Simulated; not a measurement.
Cell and atoms of molten B₄₀C₈H₂₄: The frame is taken from the liquid, at a set temperature of 3200 K (mean kinetic temperature of the stretch 3495 K), run with the CHGNet potential and a short-range wall. The volume is set by the preparation, not predicted. It is a model cell: composition and starting density were chosen by hand, and all elements were melted together. Levels lie close to the Fermi energy in this frame, and no moments were tried. The stretch lasted under a few ps.

```xyz
72
Lattice="8.5859 0.0000 0.0000 0.0000 8.5859 0.0000 0.0000 0.0000 8.5859" Properties=species:S:1:pos:R:3 pbc="T T T"
B      0.3761     2.8221     1.2783
B      7.2490     4.5534     4.8125
B      2.7557     0.1168     8.2939
B      6.0662     6.9467     6.5709
B      4.8216     6.0373     8.0675
B      7.7198     8.4794     8.1633
B      0.3474     2.0016     7.5250
B      0.9772     5.7057     4.2256
B      5.8818     2.6006     6.8392
B      6.7887     5.7212     5.7947
B      0.8003     1.4263     0.4594
B      8.1085     4.9450     3.2975
B      0.9647     3.3352     5.6811
B      7.8744     5.7809     8.2389
B      3.8284     5.2495     0.5718
B      6.9096     1.1455     4.2827
B      1.2292     4.3470     0.6238
B      3.4087     3.1940     6.3189
B      1.6211     0.9013     7.4645
B      4.8261     6.2565     1.2020
B      0.8899     6.1456     0.5979
B      4.4534     4.3408     7.9904
B      6.3762     8.3385     5.0551
B      2.7167     4.7523     5.9214
B      3.7343     7.3244     0.3154
B      7.2730     6.8813     7.4603
B      8.0027     3.8245     2.1675
B      0.8884     8.1713     0.4575
B      8.4701     4.5369     8.0103
B      7.0354     4.1274     6.8557
B      8.4035     8.4655     4.8374
B      5.7635     1.7707     2.9256
B      4.2116     4.4650     5.3720
B      3.3608     1.4469     7.7212
B      2.2961     7.4660     0.9389
B      5.3387     1.4325     4.4591
B      7.2195     8.2425     6.5027
B      8.3242     7.0973     1.3684
B      6.7993     3.6590     0.8591
B      6.1462     2.8511     4.4256
C      6.0297     2.4619     1.5474
C      0.6797     4.2648     4.5275
C      1.0915     7.9156     5.0945
C      4.7504     3.0082     5.4325
C      0.3883     3.5305     7.0856
C      4.6469     7.4282     7.0180
C      5.9977     3.6902     7.8320
C      1.3162     7.2222     4.0062
H      5.4347     1.3578     7.0630
H      2.0229     5.3384     3.7655
H      1.5820     7.7094     5.9440
H      0.2927     1.5918     1.8569
H      4.0738     5.7260     2.2597
H      5.4864     7.7182     4.2208
H      6.4748     1.5079     0.9963
H      3.0655     7.7568     1.9168
H      3.7102     7.5185     6.4126
H      0.3373     6.9511     8.1710
H      2.2927     2.7515     5.6530
H      3.3492     3.5378     0.0548
H      7.5821     7.6253     1.8433
H      1.8470     7.0654     2.8620
H      4.2878     1.3647     4.9885
H      1.0580     3.3367     4.0574
H      6.1885     5.8716     1.1344
H      7.7655     1.2856     8.0110
H      4.2771     1.8812     8.1273
H      1.8078     5.2665     6.4778
H      5.6654     5.2139     5.3840
H      2.7201     5.0098     0.7429
H      5.1535     2.7661     0.9360
H      7.9973     8.0882     3.4209
```

Level of theory: PBE, scalar-relativistic without spin-orbit coupling (plane waves to 420 eV, PAW). Sampling: one k-point at (1/4, 1/4, 1/4); Fermi-Dirac width 0.1 eV; no spin polarisation. One k-point is coarse where levels lie close to the Fermi energy, as here: forces can move by some tenths of an eV/Å on a denser mesh.

**Question.** What static pressure (without the ions' kinetic part) does the frame have on this sampling and cutoff?

**Answer.** 2.92 GPa

**Question.** Give the DFT forces beside those of the CHGNet potential, and the mean absolute difference of the components.

**Answer.** 
```tsv
atom	Fx	Fy	Fz	Fx CHGNet	Fy CHGNet	Fz CHGNet
B1	1.12	1.15	-0.34	0.19	0.62	0.07
B2	-0.06	-2.98	-0.67	0.13	-2.09	-0.68
B3	-1.05	-3.45	2.27	-0.34	-2.93	1.95
B4	-4.08	2.01	-1.71	-3.94	1.65	-2.60
B5	-1.11	1.38	-1.67	-1.83	1.39	-0.36
B6	1.53	0.48	-0.75	0.91	0.37	-0.15
B7	1.04	0.60	0.07	0.32	0.33	0.57
B8	0.71	-0.19	-2.45	0.15	-0.18	-1.12
B9	-2.46	-3.17	-1.78	-1.77	-2.18	-2.11
B10	-0.31	-0.86	0.02	-0.09	-1.24	0.57
B11	-0.15	-0.77	1.07	0.10	-1.17	-0.14
B12	1.07	-0.11	2.69	0.43	-0.90	2.33
B13	1.05	1.03	1.90	0.78	1.20	2.52
B14	-0.25	5.10	3.27	-0.45	5.04	4.50
B15	-1.12	-1.42	-0.44	-0.75	-0.05	-0.17
B16	1.71	0.79	-1.39	1.12	1.10	-0.38
B17	-0.86	0.20	1.43	-1.34	0.17	0.57
B18	0.51	-1.23	0.59	0.34	-0.35	-0.46
B19	-0.25	1.18	0.58	0.11	0.97	1.01
B20	3.18	0.97	2.93	2.82	0.54	3.05
B21	-0.07	0.22	0.20	-0.99	0.80	0.69
B22	0.91	-2.18	-1.56	0.09	-2.37	-0.74
B23	-1.59	-0.71	-0.91	-1.28	-0.48	-1.92
B24	0.92	0.47	0.55	0.47	-0.40	0.51
B25	3.81	-0.29	-1.75	2.81	-0.55	-2.64
B26	0.08	2.35	0.23	0.83	3.57	-0.39
B27	-0.39	0.32	-2.74	0.12	0.70	-2.16
B28	-0.07	2.33	-1.36	-1.27	1.34	-0.40
B29	3.09	-5.06	-0.41	3.72	-6.33	-0.71
B30	3.04	0.68	-2.39	2.82	0.54	-1.31
B31	-5.49	1.74	-2.50	-6.40	1.74	-2.55
B32	2.42	1.19	0.10	0.95	1.27	0.40
B33	-0.01	-0.77	0.24	-0.14	-0.13	0.26
B34	-3.33	1.60	-2.26	-2.98	0.62	-2.20
B35	-0.16	0.26	0.52	-0.17	0.30	0.16
B36	-1.99	-1.38	-0.37	-1.42	-1.13	-0.02
B37	0.78	-0.52	0.36	0.90	-0.06	-0.28
B38	2.99	-2.41	-3.22	4.80	-3.06	-4.70
B39	-0.40	-1.03	-0.67	0.04	-0.54	-0.44
B40	1.16	2.63	2.26	1.08	1.31	0.57
C41	-0.87	-2.46	0.24	0.51	-2.38	-0.60
C42	-3.06	-1.37	0.60	-2.43	-0.75	-0.22
C43	0.23	2.47	0.97	0.28	1.60	-0.31
C44	1.64	2.02	1.37	2.00	0.35	1.07
C45	-1.83	-3.13	-0.48	-1.55	-2.94	-1.18
C46	-2.55	-2.61	1.86	-2.12	-2.23	1.73
C47	-0.70	2.02	3.31	-1.12	1.10	3.20
C48	0.21	-4.29	-6.07	2.49	-3.88	-6.02
H49	1.87	1.63	-0.71	2.17	1.74	-0.57
H50	1.38	0.34	-0.62	1.33	-0.27	-0.77
H51	1.76	-0.37	3.50	1.73	-0.44	3.19
H52	0.59	0.53	-0.62	0.44	0.72	-0.52
H53	1.47	0.82	-1.80	1.94	0.51	-2.15
H54	1.78	0.32	1.53	1.90	0.36	1.79
H55	-0.53	1.25	0.24	-0.74	1.41	0.76
H56	-1.37	-0.41	-0.22	-1.10	-0.06	-0.19
H57	0.99	-0.28	0.05	1.57	-0.16	0.17
H58	1.45	-0.85	-0.60	1.17	-0.82	-0.30
H59	-2.09	-0.67	-0.35	-0.66	-0.09	0.24
H60	2.26	1.01	-1.04	2.20	1.44	-1.38
H61	-4.51	2.35	3.29	-4.56	2.52	2.89
H62	-1.14	2.03	2.54	-1.72	1.80	3.95
H63	-0.80	-1.62	-0.12	-0.72	-0.98	-0.39
H64	0.32	0.26	-1.85	-0.11	0.38	-1.91
H65	-1.98	0.77	0.56	-2.45	0.63	0.49
H66	-0.30	-0.25	-0.01	-0.22	-0.36	-0.41
H67	2.29	0.61	1.43	1.63	0.78	1.85
H68	0.74	0.66	0.13	1.25	0.88	0.18
H69	-1.12	0.07	-0.35	-1.72	0.36	-0.05
H70	-2.29	-0.43	0.52	-2.07	-0.85	0.43
H71	-0.74	-0.80	0.87	-0.78	-0.79	0.82
H72	1.06	0.23	1.89	0.58	1.00	3.13
```
(forces in eV/Å)
Mean absolute difference 0.484 eV/Å against an r.m.s. DFT component of 1.76 eV/Å.
